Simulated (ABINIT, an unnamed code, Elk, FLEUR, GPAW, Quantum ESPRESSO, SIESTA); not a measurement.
# One structure in several programs: FeCl4 (Cmmm, 5 atoms in the cell)

Self-consistent single point.

```xyz
5
Lattice="3.8369 -4.6014 0.0000 3.8369 4.6014 0.0000 0.0000 0.0000 3.4964" Properties=species:S:1:pos:R:3 pbc="T T T"
Fe     3.8369     0.0000     1.7482
Cl     3.8369    -2.1419     1.7482
Cl     3.8369     2.1419     1.7482
Cl     2.1760     0.0000     0.0000
Cl     5.4979     0.0000     0.0000
```
Moments meant for the start (each program seeds them in its own way; μB, in the order of the atoms Fe Cl Cl Cl Cl): 4.0 0.0 0.0 0.0 0.0.

All programs got the same cell, k-point mesh and kind of occupations, and the same starting moments (in the unnamed code's words: kpoints.mp_grid.grid = 3 3 5; magnetization.spin_polarized = true; scf.occupations.method = fermi_dirac; scf.occupations.width = 0.05 eV); potentials, basis and cutoffs are each program's usual ones.

| code | model | pressure (GPa) | largest force (eV/Å) | size of the net moment (μB/atom) | k-points | cutoff |
|---|---|---|---|---|---|---|
| FLEUR | PBEsol, all-electron FLAPW (FLEUR), scalar-relativistic valence | – | 0.422 | 0.72 | 12 | Kmax 4 1/bohr |
| ABINIT | PBEsol, norm-conserving pseudopotentials (PseudoDojo nc-sr-04 PBEsol standard) | -1.97 | 0.373 | 0.73 | 12 | 90 Ry |
| unnamed code | PBEsol, PAW files made with PBE | -2.13 | 0.411 | 0.72 | 12 | default |
| Quantum ESPRESSO | PBEsol, PseudoDojo standard norm-conserving (PBESOL) pseudopotentials | -1.97 | 0.373 | 0.73 | 12 | 90 Ry |
| Elk | PBEsol, all-electron FP-LAPW, Elk's shipped species files, default APW+lo basis | – | – | 0.72 | 12 | rgkmax 7 |
| SIESTA | GGA PBEsol, numerical atomic orbitals DZP, PseudoDojo PBEsol standard norm-conserving potentials (rewritten from UPF to PSML) | -5.09 | 0.361 | 0.75 | 23 | grid 300 Ry |
| GPAW | PBEsol, GPAW PAW datasets PBEsol (made by gpaw-setup) | -1.77 | 0.357 | 0.72 | 12 | 800 eV |

Size of the force on each atom (eV/Å): Sizes of forces hide their directions.

```tsv
code	Fe1	Cl2	Cl3	Cl4	Cl5
FLEUR	0.000	0.292	0.292	0.422	0.422
ABINIT	0.000	0.297	0.297	0.373	0.373
unnamed code	0.000	0.315	0.315	0.411	0.411
Quantum ESPRESSO	0.000	0.297	0.297	0.373	0.373
SIESTA	0.000	0.279	0.279	0.361	0.361
GPAW	0.000	0.163	0.163	0.357	0.357
```

A dash marks a value that a program does not give, or that is left out as unsure.

The spread over the programs that give each value: pressure within 3.32 GPa; largest force within 0.065 eV/Å; size of the net moment within 0.03 μB/atom.

The starting cell comes from a database of computed structures (which also holds hypothetical and non-ambient phases and stackings), without a prior relaxation at this level. On the unnamed code's run: With one magnetic atom in the cell only a parallel order is possible. Without a gap this mesh is coarse (it stands for a supercell whose shortest vector is 17 Å).

Task: Why do the programs differ, and what cannot be compared?

Result: Differences of this kind can come from the potentials, where these differ, and from what each basis and cutoff leave unconverged. The valence holds different numbers of electrons (FLEUR 44, ABINIT 44, the unnamed code 44, Quantum ESPRESSO 44, SIESTA 44, GPAW 36). The zero of total energies and Fermi levels follows the potentials and each program's conventions, so they are not compared here. SIESTA uses small atom-centred bases, whose incompleteness enters pressures, forces and empty levels differently from a plane-wave cutoff. FLEUR and Elk treat all electrons, but the usual bases taken here (sphere radii, linearisation, local orbitals, empty states) were not tested for convergence, so the values are no reference for the others. The unnamed code's pressure is given at a fixed set of plane waves, as the other plane-wave codes print theirs. Site moments depend on each program's spheres or projections; the total moment of the cell does not. The programs reduce the same mesh by symmetry to different extents, which changes the work and not the result. In the pressure, SIESTA (by 3.12) lies more than 1 GPa from the median of the plane-wave programs. In the force vectors, GPAW (by 0.134) lies more than 0.08 eV/Å from the median of the plane-wave programs.

The shared mesh is coarse (it stands for a supercell whose shortest vector is 17 Å), so the values are not converged in it.

Left out of this page: CP2K (failed or unconverged).

Keys are those of the unnamed code.
